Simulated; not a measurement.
We consider AlB2-type AlB₂, described by PBE-D4 (PAW).

Settings: plane-wave cutoff 520 eV, 24×24×18 k mesh (along the axes of the cell as run), Fermi–Dirac smearing 0.05 eV, scalar-relativistic PAW data made under PBE.

Shape and atoms are relaxed at each volume.

Pressure at four volumes; x = ln(V/8.311 Å³). One pressure is withheld.

```csv
V (Å³/atom),x,P (GPa)
7.979,-0.0408,?
8.145,-0.0202,4.00
8.311,0.0000,0.00
8.644,0.0393,-6.93
```

### Question
Pass a parabola P(x) through the three rows shown, estimate the bulk modulus and its pressure derivative near zero pressure, and predict the withheld pressure.

### Answer
Slopes between the rows: (0.00 − (4.00))/(0.0000 − (-0.0202)) = -198.02 and (-6.93 − (0.00))/(0.0393 − (0.0000)) = -176.34 GPa. Their difference over the span 0.0595 is c = 21.68/0.0595 = 364.4 GPa, so P(x) = 4.00 + (-198.02)(x − (-0.0202)) + 364.4 (x − (-0.0202))(x − (0.0000)). At the middle row B = −dP/dx = −[-198.02 + 364.4 × 0.0202] = 190.7 GPa, and B′ = dB/dP = 2c/B = 3.8. At x = -0.0408 the parabola gives 8.39 GPa; the run gives 8.41 GPa. The Birch–Murnaghan fit to the energies at all volumes has B0 = 191 GPa and B′ = 3.8.

Measured, for comparison: bulk modulus 170 ± 1 GPa (300 K, not corrected to a static lattice, Al-deficient sample, Al0.89B2; as tabulated in Loa et al. (2002), arXiv:cond-mat/0206051). Computed (rounded) less measured: bulk modulus +12 %.

Note: the bulk modulus comes from volumes at which shape and atoms were relaxed.

The program is a first-principles code.
